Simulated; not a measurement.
CdS (Fm-3m, No. 225, 4 atoms in the cell; start mp-1181862; high-pressure phase) was calculated with PBEsol (plane waves, PAW).

Settings: plane-wave cutoff 520 eV, 10×6×10 k mesh (along the axes of the cell as run), Fermi–Dirac smearing 0.01 eV, scalar-relativistic PAW data made under PBE.

Cell (relaxed at this level):

```yaml
crystal:
  lattice:
    - [3.81643, 0.00000, 0.00000]
    - [0.00000, 5.39703, 0.00000]
    - [0.00000, 0.00000, 3.81631]
  atoms:
    - { symbol: Cd, position: [0.50000, 0.50000, 0.24994] }
    - { symbol: Cd, position: [0.00000, 0.00000, 0.75006] }
    - { symbol: S, position: [0.50000, 0.00000, 0.25002] }
    - { symbol: S, position: [0.00000, 0.50000, 0.74998] }
```

Task: Give the computed band gap and smallest direct gap on the k points sampled.

Result: 
band gap: 0.13 eV
smallest direct gap on the k points sampled: 0.99 eV

Spin–orbit coupling is not included.

Static lattice: no zero-point or thermal effects.

Computing time: around 25 core-seconds (rough).

A start named mp-… is a Materials Project structure, which need not be a measured phase.
